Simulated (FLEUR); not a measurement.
Worked example: self-consistent single point of LiAsF6 (R-3, 8 atoms in the cell) in FLEUR.

Level of theory: PBEsol, all-electron FLAPW (FLEUR), scalar-relativistic valence run with FLEUR.

The change in words: lattice scaled by 0.98. Reference geometry:
```xyz
8
Lattice="2.4744 1.4286 4.3794 -2.4744 1.4286 4.3794 0.0000 -2.8572 4.3794" Properties=species:S:1:pos:R:3 pbc="T T T"
Li     0.0000     0.0000     6.5691
As     0.0000     0.0000     0.0000
F      0.5892     1.5423     7.7397
F     -0.5892    -1.5423     5.3984
F     -1.6303    -0.2609     7.7397
F      1.6303     0.2609     5.3984
F      1.0411    -1.2814     7.7397
F     -1.0411     1.2814     5.3984
```

Reference input (self-consistent single point, DFT, PBEsol, all-electron FLAPW (FLEUR), scalar-relativistic valence): Kmax = 4.7 1/bohr; GmaxXC = 18.8 1/bohr; xcFunctional = PBEs; jspins = 1; l_soc = F; mode = hist; fermiSmearingEnergy = 0.0001 Htr; mesh (inpgen div1-3) = 4 4 4; inpgen gamma flag = true; Gmax = 18.8 1/bohr; numbands = 0; maxIterBroyd = 15. This run's input differs from it in these lines:

```diff
@@ -3,6 +3,6 @@
 &input film=f /
-0.4732089534 0.2732072730 0.8375148192
--0.4732089534 0.2732072730 0.8375148192
--0.0000000000 -0.5464146769 0.8375147765
-9.8814074297
+0.4732090234 0.2732073125 0.8375147668
+-0.4732090234 0.2732073125 0.8375147668
+0.0000000000 -0.5464147586 0.8375147232
+9.6837788976
 1.0 1.0 1.0
@@ -50,5 +50,5 @@
          <bravaisMatrix>
-            <row-1>    4.6759704679273213     2.6996723772702760     8.2758251569267323</row-1>
-            <row-2>   -4.6759704679273213     2.6996723772702760     8.2758251569267323</row-2>
-            <row-3>    0.0000000000000000    -5.3993460480167847     8.2758247349906338</row-3>
+            <row-1>    4.5824515549548241     2.6456792074575088     8.1103078251662257</row-1>
+            <row-2>   -4.5824515549548241     2.6456792074575088     8.1103078251662257</row-2>
+            <row-3>    0.0000000000000000    -5.2913597086678781     8.1103074029534650</row-3>
          </bravaisMatrix>
```

Log, with long lists cut:

```
 Iteration:     1   Distance:      17.64511771 me/bohr^3
 Iteration:     2   Distance:      16.52040775 me/bohr^3
 Iteration:     3   Distance:      10.63411420 me/bohr^3
 Iteration:     4   Distance:       4.13118285 me/bohr^3
 Iteration:     5   Distance:       1.77927989 me/bohr^3
   [... 9 lines left out ...]
 Iteration:    15   Distance:       0.00005694 me/bohr^3
 Iteration:    16   Distance:       0.00005135 me/bohr^3
 Iteration:    17   Distance:       0.00002337 me/bohr^3
 Iteration:    18   Distance:       0.00000845 me/bohr^3
 Reset of history
 Run finished successfully
 Stop message:
   Structural relaxation: new displacements generated

[file out, last iteration]
             iter=     19
[...]
          total density-effective poten   -4.5204883534E+03
          total charge density-energy d   -1.4460316573E+02
 Updated energy parameters for spin:           1
[...]
 fermi energy and band-weighting factors:

[...]
FERMIE:
          first approx. to ef    (T=0)  :   0.031640 htr   (energy of the highest occ. eigenvalue)
          number of occ. states  (T=0)  :        406
          first approx. to seigv (T=0)  : -23.216905 htr
          sum of weights of occ. states :  29.000000
          sum of semicore charge        :   0.000000 e
FERHIS:  Fermi-Energy by histogram:
          bandgap                     :   0.221702 htr
   [... lines left out ...]
          charge neutrality (T=0)     :   0.000000    (zero if the highest occ. eigenvalue is "entirely" occupied)
 Direct bandgap for spin            1 :   0.22263584274189507       Htr
 ---->    free energy=                     -2864.2480556444 htr
   [... lines left out ...]
 TOTAL FORCE FOR ATOM TYPE=  1  X=  0.000   Y=  0.000   Z= 12.165
                       FX_TOT= 0.000000 FY_TOT= 0.000000 FZ_TOT= 0.000000
 TOTAL FORCE FOR ATOM TYPE=  2  X=  0.000   Y=  0.000   Z=  0.000
                       FX_TOT= 0.000000 FY_TOT= 0.000000 FZ_TOT= 0.000000
 TOTAL FORCE FOR ATOM TYPE=  3  X=  1.091   Y= -2.435   Z= -1.887
                       FX_TOT= 0.002744 FY_TOT=-0.007743 FZ_TOT=-0.006649
```

The run converged in 18 iterations. FLEUR gives forces in its relaxation mode, with a further iteration, so its stop message speaks of a relaxation. Against the reference run the free energy goes up by 3.6 meV/atom, the largest force goes from 0.593 to 0.543 eV/Å and the gap on the mesh goes from 5.319 to 6.033 eV.

The starting cell comes from a database of computed structures (which also holds hypothetical and non-ambient phases and stackings), without a prior relaxation at this level. Its lattice was rescaled by a random factor within 2.5 % of one. For this run, on top of that: lattice scaled by 0.98. Values depend on the basis (sphere radii, cutoffs, local orbitals), which need not be converged.

Cost on one core of a shared machine: roughly 3 min.
